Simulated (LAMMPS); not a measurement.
Quenches at 1e+14 K/s across the composition of Cu (fcc) with a share x of Cu sites Ni; each row starts from its own melt temperature.

Method: classical MD, pair style eam/alloy, file CuNi.eam.alloy, run in LAMMPS.

```tsv
x	density	state
0.1	8.48 g/cm³ (one sample)	glass
0.25	8.44 g/cm³ (one sample)	glass
0.5	8.41 g/cm³ (one sample)	glass
0.75	8.46 g/cm³ (one sample)	glass
0.9	8.50 g/cm³ (one sample)	glass
```
